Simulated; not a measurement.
```yaml
crystal:
  lattice:
    - [4.07765, 0.00000, 0.00000]
    - [0.00000, 5.75065, 0.00000]
    - [0.00000, 0.00000, 28.39390]
  atoms:
    - { symbol: Al, position: [0.00000, 0.00075, 0.00000] }
    - { symbol: As, position: [0.50000, 0.24765, 0.00000] }
    - { symbol: Ga, position: [0.50000, 0.50017, 0.07130] }
    - { symbol: As, position: [0.00000, 0.75027, 0.07119] }
    - { symbol: Ga, position: [0.00000, 0.00015, 0.14276] }
    - { symbol: As, position: [0.50000, 0.24948, 0.14274] }
    - { symbol: Ga, position: [0.50000, 0.50041, 0.21417] }
    - { symbol: As, position: [0.00000, 0.74976, 0.21421] }
    - { symbol: Ga, position: [0.00000, 0.00045, 0.28565] }
    - { symbol: As, position: [0.50000, 0.24978, 0.28563] }
    - { symbol: Ga, position: [0.50000, 0.50042, 0.35709] }
    - { symbol: As, position: [0.00000, 0.74974, 0.35709] }
    - { symbol: Ga, position: [0.00000, 0.00040, 0.42855] }
    - { symbol: As, position: [0.50000, 0.24973, 0.42854] }
    - { symbol: Ga, position: [0.50000, 0.50039, 0.50000] }
    - { symbol: As, position: [0.00000, 0.74972, 0.50000] }
    - { symbol: Ga, position: [0.00000, 0.00040, 0.57145] }
    - { symbol: As, position: [0.50000, 0.24973, 0.57146] }
    - { symbol: Ga, position: [0.50000, 0.50042, 0.64291] }
    - { symbol: As, position: [0.00000, 0.74974, 0.64291] }
    - { symbol: Ga, position: [0.00000, 0.00045, 0.71435] }
    - { symbol: As, position: [0.50000, 0.24978, 0.71437] }
    - { symbol: Ga, position: [0.50000, 0.50041, 0.78583] }
    - { symbol: As, position: [0.00000, 0.74976, 0.78579] }
    - { symbol: Ga, position: [0.00000, 0.00015, 0.85724] }
    - { symbol: As, position: [0.50000, 0.24948, 0.85726] }
    - { symbol: Ga, position: [0.50000, 0.50017, 0.92870] }
    - { symbol: As, position: [0.00000, 0.75027, 0.92881] }
```

Method: PBE (plane waves to 420 eV, PAW). Spin–orbit coupling is left out; PBE gaps are too small against experiment. Its k-point mesh 8×6×1, Fermi–Dirac width 0.01 eV.

Problem. This cell holds two materials in layers. Name them, and give its gap.

Solution. A (110) superlattice of 1 layers of AlAs and 13 of GaAs (both in the zinc blende type), in-plane lattice that of Ge; the cell holds Al1As14Ga13; the substrate's cell, relaxed on its own mesh, departs from cubic by 0.3 %.
| Item | Result |
|---|---|
| strain of bulk AlAs held on this lattice, in plane and along the normal | +0.66 and +0.39 %, then -0.26 % |
| strain of bulk GaAs held on this lattice, in plane and along the normal | +0.37 and +0.09 %, then -0.12 % |
| PBE gap of the superlattice over the mesh and listed points off it | 0.22 eV |
